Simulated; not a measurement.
Base system: Al$_{2}$Cu (space group I4/mcm, No. 140).

```yaml
crystal:
  lattice:
    - [-3.02971, 3.02971, 2.43697]
    - [3.02971, -3.02971, 2.43697]
    - [3.02971, 3.02971, -2.43697]
  atoms:
    - { symbol: Al, position: [0.65828, 0.15828, 0.81655] }
    - { symbol: Al, position: [0.84172, 0.65828, 0.50000] }
    - { symbol: Al, position: [0.15828, 0.34172, 0.50000] }
    - { symbol: Al, position: [0.34172, 0.84172, 0.18345] }
    - { symbol: Cu, position: [0.25000, 0.25000, 0.00000] }
    - { symbol: Cu, position: [0.75000, 0.75000, 0.00000] }
```

Cartesian axes are those of the cell as printed.

Method: PBE (PAW; 420 eV plane waves; no spin-orbit coupling), earlier PAW set.

Before the change:

- Pressure: 0.0 GPa
- Shortest interatomic distance: 2.437 Å

It is then changed as follows: the symmetric strain tensor [-0.0019 -0.0100 0.0025; -0.0100 -0.0040 0.0068; 0.0025 0.0068 -0.0049]; the atoms relax in the strained cell.

Task: What does the calculation give for the energy relative to the base after the change?

Result: The energy goes up by 1.6 meV/atom.

Task: What happens to the pressure?

Result: The pressure (mean of the normal stresses, compression positive) goes from zero to 1.1 GPa.

Task: Estimate the effect on the largest internal atomic displacement.

Result: The largest internal atomic displacement amounts to 0.014 Å.

Task: How does this affect the shortest interatomic distance?

Result: The shortest interatomic distance drops by 0.012 Å, from 2.437 Å to 2.425 Å.

Without a gap, meshes like the base's 12×12×12 leave anisotropic stresses uncertain by several tenths of a GPa, and small strain energies with them. Stability against distortions was not tested. The final runs are not spin-polarised.
